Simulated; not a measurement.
Band offsets of InP less GaP at a (001) junction, both in the zinc blende type on the lattice of GaP strained by -1 %, plain interfaces, from a 6/6 superlattice relaxed at PBE. Every level ran on that geometry; hybrids on coarser meshes.

Methods: PBE (plane waves to 420 eV, PAW); r2SCAN (plane waves to 500 eV, PAW); HSE06 (plane waves to 420 eV, PAW); HSE06 with spin-orbit coupling (plane waves to 420 eV, PAW). Geometries and values that name no level are of the first. Values not marked SOC have no spin–orbit coupling; PBE gaps are too small against experiment. Its k-point mesh 6×6×1, Fermi–Dirac width 0.01 eV. HSE06 ran on meshes of its own (5×5×4, 5×5×3, 4×4×1, 4×4×3); its edges and gaps are taken over the mesh and over extra points off it, mostly where PBE has its edges.

| level | valence offset (eV) | conduction offset (eV) | alignment |
|---|---|---|---|
| PBE | +0.42 | -0.71 | type I |
| r2SCAN | +0.41 | -0.52 | type I |
| HSE06 edges, PBE line-up | … | … | … |
| HSE06 | … | … | – |
| HSE06+SOC | … | … | … |

### Question
What belongs in the gaps?

### Answer

- HSE06 edges, PBE line-up, valence offset (eV): +0.46
- HSE06 edges, PBE line-up, conduction offset (eV): -0.57
- HSE06 edges, PBE line-up, alignment: type I
- HSE06, valence offset (eV): +0.45
- HSE06, conduction offset (eV): -0.57
- HSE06+SOC, valence offset (eV): +0.45
- HSE06+SOC, conduction offset (eV): -0.56
- HSE06+SOC, alignment: type I

Against the last row, PBE's valence offset differs by -0.03 eV and its conduction offset by -0.15 eV (PBE less that row).
